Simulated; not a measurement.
## CdS: response to strain

Start from CdS in the wurtzite structure (space group P6_3mc, No. 186; a = 4.1235 Å, c = 6.7111 Å). Axes: x lies along a and z along c of the hexagonal cell.

Strains are applied to the cell and any free atomic positions relax; under biaxial strain the out-of-plane vector relaxes too; under stress the whole cell relaxes.

The values are results of plane-wave PAW DFT at the PBEsol level (unnamed code 420 eV), no spin-orbit coupling, not measurements.

Notes on the quantities. energy relative to the base: free energy F; pressure: mean of the normal stresses, compression positive.

| change | energy relative to the base | pressure | band gap |
|---|---|---|---|
| base | 0 meV/atom | 0.00 GPa | 1.09 eV |
| biaxial strain +0.79 %, plane normal [001], relaxed out of plane | – | -0.49 GPa | 1.10 eV |
| uniaxial strain ε_xx = −1.54 % | +1.6 meV/atom | 0.97 GPa | 1.08 eV |
| uniaxial strain ε_yy = −1.19 % | +1.0 meV/atom | 0.74 GPa | 1.09 eV |
| tensor shear ε_xy = −1.10 % | +0.6 meV/atom | -0.01 GPa | 1.05 eV |
| uniaxial stress, 1 GPa tension along z | +1.1 meV/atom | – | 1.04 eV |

Beyond what the load breaks, stability against distortions was not tested.
